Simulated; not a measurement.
**Zone-centre phonon calculation of Be2Ag (Fd-3m, 6 atoms in the cell) at several settings**

```
CELL_PARAMETERS angstrom
      0.00000     3.26211     3.26211
      3.26211     0.00000     3.26211
      3.26211     3.26211     0.00000
ATOMIC_POSITIONS crystal
  Be 0.12500 0.12500 0.12500
  Be 0.62500 0.12500 0.12500
  Be 0.12500 0.62500 0.12500
  Be 0.12500 0.12500 0.62500
  Ag 0.75000 0.75000 0.75000
  Ag 0.50000 0.50000 0.50000
```

Base: LDA (PW92), default PAW files made with PBE. Its settings: basis.ecutwfc = 420 eV; kpoints.mp_grid.grid = 7 7 7; hamiltonian.xc = lda; hamiltonian.pseudopotentials = {kind: paw} (the program's default PAW files); scf.occupations.method = methfessel_paxton; scf.occupations.width = 0.2 eV. Starting volume 11.57 Å³ per atom.

Each line gives the change from the base single point and the result:

- kpoints.mp_grid.grid: 7 7 7 → 4 4 4; phonons.method: default → dfpt: zone-centre frequencies (cm⁻¹; negative means imaginary) 0, 0, 0, 136, 136, 136, 190, 190, 190, 246, 246, 246, 329, 329, 509, 509, 509, 551.
- scf.convergence.dr2_threshold: default (1e-07 eV) → 0.0001 eV; phonons.method: default → dfpt: zone-centre frequencies (cm⁻¹; negative means imaginary) 0, 0, 0, 135, 135, 135, 200, 200, 200, 268, 268, 268, 375, 375, 506, 506, 506, 567.

The starting cell was generated: these elements placed on a structure prototype, without a prior relaxation; it need not be a known phase or ordering of this composition. Its lattice was rescaled by a random factor within 2.5 % of one. In the base run, with a pressure of about -14 GPa the cell is away from its equilibrium volume at this level.

The frequencies belong to this unrelaxed cell. The two phonon runs differ in both k-mesh (4 4 4 against 7 7 7) and SCF threshold (1e-11 eV, the default for this phonon run, against 0.0001 eV), so the gap between them can't be put down to either setting alone, and neither set is shown to be converged. The cell is metallic, so there is no LO-TO splitting.

Left out of this page: 1 run of the series outside the window shown, repeating another row's setting, or not comparable.

Keys are those of the program.
